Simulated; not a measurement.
```
CELL_PARAMETERS angstrom
      4.71039     0.00000     0.00000
      0.00000     6.65201     0.00000
      0.00000     0.00000    28.22649
ATOMIC_POSITIONS crystal
  Sn 0.00000 0.00005 0.00473
  Sn 0.50000 0.24750 0.99691
  Sn 0.50000 0.47195 0.08371
  Sn 0.00000 0.72282 0.08398
  Sn 0.00000 0.97726 0.16704
  Sn 0.50000 0.22799 0.16760
  Sn 0.50000 0.47700 0.25080
  Sn 0.00000 0.72800 0.25080
  Sn 0.00000 0.97726 0.33456
  Sn 0.50000 0.22799 0.33400
  Sn 0.50000 0.47195 0.41789
  Sn 0.00000 0.72282 0.41762
  Sn 0.00000 0.00005 0.49687
  Sn 0.50000 0.24750 0.50470
  Cd 0.50000 0.51277 0.58188
  Te 0.00000 0.77264 0.58540
  Cd 0.00000 0.03314 0.66866
  Te 0.50000 0.27926 0.66819
  Cd 0.50000 0.52792 0.75080
  Te 0.00000 0.77634 0.75080
  Cd 0.00000 0.03314 0.83294
  Te 0.50000 0.27926 0.83341
  Cd 0.50000 0.51277 0.91972
  Te 0.00000 0.77264 0.91621
```

Level of theory: PBE (plane waves to 420 eV, PAW). No spin–orbit coupling; with elements this heavy it can move edges by tenths of an eV. Its k-point mesh 7×5×1, Fermi–Dirac width 0.01 eV.

Problem. This cell holds two materials in layers. Name them, and give its gap.

Solution. A (110) superlattice of 7 layers of Sn and 5 of CdTe (Sn in the diamond type, CdTe in the zinc blende type), in-plane lattice that of Sn; the cell holds Sn14Cd5Te5; the substrate's cell, relaxed on its own mesh, departs from cubic by 0.1 %.
strain of bulk CdTe held on this lattice, in plane and along the normal: +0.66 and +0.52 %, then -0.49 %
PBE gap of the superlattice over the mesh and listed points off it: closed, bands overlapping by 0.1 eV
